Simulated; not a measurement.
Take Ge in the diamond structure (space group Fd-3m, No. 227) as the base.

```cif
data_Ge2
_chemical_formula_sum 'Ge2'
_space_group_name_H-M_alt 'P 1'
_space_group_IT_number 1
_cell_length_a 4.03055
_cell_length_b 4.03055
_cell_length_c 4.03055
_cell_angle_alpha 60.000
_cell_angle_beta 60.000
_cell_angle_gamma 60.000
loop_
_space_group_symop_operation_xyz
  'x, y, z'
loop_
_atom_site_label
_atom_site_type_symbol
_atom_site_fract_x
_atom_site_fract_y
_atom_site_fract_z
_atom_site_occupancy
Ge1 Ge 0.50000 0.50000 0.50000 1
Ge2 Ge 0.75000 0.75000 0.75000 1
```

Level of theory: plane-wave PAW DFT at the PBE-D3(BJ) level (unnamed code 420 eV), no spin-orbit coupling.

One change was made to it. Results:

```
quantity                          base    after
-----------------------------  -------  -------
shortest interatomic distance  2.468 Å  2.459 Å
band gap                          zero     zero
```

Problem. What was done to the base?
A) P = 3 GPa
B) P = 0.7 GPa
C) P = 5 GPa
D) P = −1 GPa

Solution. B, P = 0.7 GPa. For comparison, the shortest interatomic distance in the other runs: P = 3 GPa gives 2.433 Å; P = 5 GPa gives 2.414 Å; P = −1 GPa gives 2.482 Å.

Each relaxation kept the symmetry of its starting cell; stability was not tested. The base started in C2/m and relaxed to Fd-3m at this level. A zero or small gap at this level can be the functional's error rather than a property of the material.
